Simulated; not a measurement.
A structure of blue-P on blue-P (blue-P a predicted or substrate-bound sheet, here free) off equilibrium:

```xyz
28
Lattice="8.6090 0.0000 0.0000 -4.3045 7.4556 0.0000 0.0000 0.0000 23.9800" Properties=species:S:1:pos:R:3 pbc="T T T"
P      0.6149     1.7751     9.0000
P      0.0000     4.9704     9.0000
P      3.6895     0.7101     9.0000
P      3.0746     3.9053     9.0000
P      2.4597     7.1005     9.0000
P      6.1493     2.8402     9.0000
P     -3.0746     6.0355     9.0000
P      1.8448     0.3550    10.2400
P      1.2299     3.5503    10.2400
P      0.6149     6.7455    10.2400
P      4.3045     2.4852    10.2400
P      3.6896     5.6804    10.2400
P      7.3791     1.4201    10.2400
P     -1.8448     4.6154    10.2400
P     -0.6149     6.7455    13.7400
P      1.2298     1.4201    13.7400
P      1.8448     4.6154    13.7400
P      6.7642     0.3550    13.7400
P      4.3045     2.4852    13.7400
P      4.9194     5.6804    13.7400
P     -1.2299     3.5503    13.7400
P      0.0000     4.9704    14.9800
P     -2.4597     7.1005    14.9800
P      2.4597     2.8402    14.9800
P      3.0746     6.0355    14.9800
P      4.9194     0.7101    14.9800
P      5.5343     3.9053    14.9800
P     -0.6149     1.7751    14.9800
```

All values below come from PBE+D3(BJ) (plane waves to 420 eV, PAW). No spin–orbit coupling. Its k-point mesh 6×6×1, Fermi–Dirac width 0.01 eV. A dipole correction is on.

**Question.** What forces act on the atoms (eV/Å, in the order given)?

**Answer.** 
```json
[
 {"atom": "P1", "Fx": "0.010", "Fy": "-0.013", "Fz": "-0.095"},
 {"atom": "P2", "Fx": "0.000", "Fy": "0.000", "Fz": "-0.058"},
 {"atom": "P3", "Fx": "0.006", "Fy": "-0.014", "Fz": "-0.088"},
 {"atom": "P4", "Fx": "-0.015", "Fy": "0.002", "Fz": "-0.088"},
 {"atom": "P5", "Fx": "0.006", "Fy": "0.015", "Fz": "-0.095"},
 {"atom": "P6", "Fx": "0.009", "Fy": "0.012", "Fz": "-0.088"},
 {"atom": "P7", "Fx": "-0.016", "Fy": "-0.002", "Fz": "-0.095"},
 {"atom": "P8", "Fx": "-0.002", "Fy": "-0.034", "Fz": "0.104"},
 {"atom": "P9", "Fx": "-0.011", "Fy": "-0.047", "Fz": "0.089"},
 {"atom": "P10", "Fx": "0.046", "Fy": "0.014", "Fz": "0.089"},
 {"atom": "P11", "Fx": "0.000", "Fy": "0.000", "Fz": "-0.033"},
 {"atom": "P12", "Fx": "-0.028", "Fy": "0.018", "Fz": "0.104"},
 {"atom": "P13", "Fx": "0.030", "Fy": "0.015", "Fz": "0.104"},
 {"atom": "P14", "Fx": "-0.035", "Fy": "0.033", "Fz": "0.089"},
 {"atom": "P15", "Fx": "-0.046", "Fy": "0.014", "Fz": "-0.089"},
 {"atom": "P16", "Fx": "-0.030", "Fy": "0.015", "Fz": "-0.104"},
 {"atom": "P17", "Fx": "0.035", "Fy": "0.033", "Fz": "-0.089"},
 {"atom": "P18", "Fx": "0.002", "Fy": "-0.034", "Fz": "-0.104"},
 {"atom": "P19", "Fx": "0.000", "Fy": "0.000", "Fz": "0.033"},
 {"atom": "P20", "Fx": "0.028", "Fy": "0.018", "Fz": "-0.104"},
 {"atom": "P21", "Fx": "0.011", "Fy": "-0.047", "Fz": "-0.089"},
 {"atom": "P22", "Fx": "0.000", "Fy": "0.000", "Fz": "0.058"},
 {"atom": "P23", "Fx": "-0.006", "Fy": "0.015", "Fz": "0.095"},
 {"atom": "P24", "Fx": "-0.009", "Fy": "0.012", "Fz": "0.088"},
 {"atom": "P25", "Fx": "0.016", "Fy": "-0.002", "Fz": "0.095"},
 {"atom": "P26", "Fx": "-0.006", "Fy": "-0.014", "Fz": "0.088"},
 {"atom": "P27", "Fx": "0.015", "Fy": "0.002", "Fz": "0.088"},
 {"atom": "P28", "Fx": "-0.010", "Fy": "-0.013", "Fz": "0.095"}
]
```
